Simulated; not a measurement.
Start of a relaxation of fluorite-type CoSi2 (0 0 1) on silicon (0 0 1), As on 1 of 2 substrate sites at each interface (film strained to the substrate, faces as cut), prepared with a machine-learned potential:

```
CELL_PARAMETERS angstrom
      7.73575     0.00000     0.06319
      0.00000     3.86787    -0.03902
     -2.66259    -0.29431    28.29242
ATOMIC_POSITIONS crystal
  Si 0.56278 0.97010 0.08049
  Si 0.05379 0.97155 0.08061
  As 0.29384 0.95578 0.03250
  Si 0.79383 0.90299 0.03168
  Si 0.83650 0.48719 0.17632
  Si 0.33644 0.48689 0.17572
  Si 0.57281 0.47732 0.12797
  Si 0.07064 0.47855 0.12802
  Si 0.61499 0.00423 0.27188
  Si 0.11518 0.00399 0.27181
  Si 0.35050 0.99486 0.22374
  Si 0.85039 0.99496 0.22401
  Si 0.89342 0.52358 0.36801
  Si 0.39299 0.52364 0.36764
  Si 0.62901 0.51249 0.31988
  Si 0.12847 0.51223 0.31977
  Si 0.66946 0.04534 0.46371
  Si 0.17201 0.04730 0.46407
  Si 0.40589 0.03261 0.41545
  Si 0.90661 0.03279 0.41614
  As 0.94540 0.57391 0.55840
  Si 0.44962 0.57362 0.56041
  Si 0.67738 0.55471 0.51155
  Si 0.18863 0.55842 0.51210
  Co 0.74333 0.74618 0.77981
  Co 0.24330 0.74660 0.77984
  Co 0.96571 0.23576 0.68546
  Co 0.46589 0.23623 0.68549
  Co 0.78575 0.78024 0.95950
  Co 0.28480 0.78365 0.95772
  Co 0.02045 0.26231 0.87112
  Co 0.52084 0.26075 0.87087
  Si 0.48054 0.73286 0.73584
  Si 0.98045 0.73203 0.73635
  Si 0.73040 0.23473 0.73533
  Si 0.23106 0.23564 0.73538
  Si 0.70375 0.12740 0.64616
  Si 0.20415 0.12812 0.64652
  Si 0.45258 0.71674 0.64086
  Si 0.95407 0.71771 0.64211
  Si 0.52714 0.77025 0.92091
  Si 0.02391 0.77117 0.92104
  Si 0.78435 0.27237 0.92128
  Si 0.28361 0.27467 0.92008
  Si 0.75770 0.25375 0.82809
  Si 0.25750 0.25368 0.82814
  Si 0.50785 0.75344 0.82779
  Si 0.00739 0.75467 0.82806
```

All values below come from PBE (plane waves to 420 eV, PAW). Scalar-relativistic, without spin–orbit coupling; the runs are not spin-polarised. Its k-point mesh 4×7×1, Fermi–Dirac width 0.05 eV.

Held fixed: cell quantities a, b, gamma; free forces relaxed under 0.04 eV/Å.

Q: What does it relax into, and how much energy is released?

A: The energy falls by 3.003 eV, and the end has space group P1.

```
CELL_PARAMETERS angstrom
      7.73503     0.00026     0.12307
     -0.00053     3.86807     0.00534
     -2.43890     0.02501    27.74757
ATOMIC_POSITIONS crystal
  Si 0.57067 0.12677 0.06984
  Si 0.05778 0.12696 0.06979
  As 0.30172 0.12789 0.02107
  Si 0.80085 0.12913 0.01781
  Si 0.83954 0.62484 0.16832
  Si 0.33938 0.62574 0.16790
  Si 0.57745 0.62602 0.11890
  Si 0.07611 0.62615 0.11889
  Si 0.61410 0.12369 0.26647
  Si 0.11543 0.12367 0.26651
  Si 0.35197 0.12509 0.21707
  Si 0.85218 0.12390 0.21751
  Si 0.89001 0.62455 0.36447
  Si 0.39034 0.61714 0.36524
  Si 0.62679 0.62288 0.31565
  Si 0.12813 0.62288 0.31569
  Si 0.66716 0.12841 0.46334
  Si 0.16412 0.12883 0.46327
  Si 0.40306 0.11538 0.41459
  Si 0.90264 0.12455 0.41350
  As 0.94261 0.44599 0.56003
  Si 0.44230 0.60573 0.55953
  Si 0.68404 0.62776 0.51300
  Si 0.17664 0.62818 0.51291
  Co 0.74502 0.63273 0.78595
  Co 0.24252 0.63303 0.78536
  Co 0.96792 0.14684 0.68872
  Co 0.46989 0.12557 0.69084
  Co 0.79080 0.62960 0.97264
  Co 0.29049 0.62898 0.97136
  Co 0.01656 0.13110 0.87977
  Co 0.51936 0.13128 0.87980
  Si 0.48291 0.62809 0.73980
  Si 0.98136 0.64101 0.73865
  Si 0.73271 0.13381 0.73844
  Si 0.23000 0.13425 0.73840
  Si 0.70282 0.13953 0.64524
  Si 0.20888 0.13473 0.64520
  Si 0.44156 0.62814 0.64309
  Si 0.94716 0.64989 0.64202
  Si 0.53030 0.63029 0.92769
  Si 0.02868 0.63017 0.92763
  Si 0.78004 0.13044 0.92701
  Si 0.27983 0.13000 0.92575
  Si 0.75558 0.13228 0.83227
  Si 0.25583 0.13234 0.83239
  Si 0.50499 0.63206 0.83307
  Si 0.00687 0.63178 0.83321
```
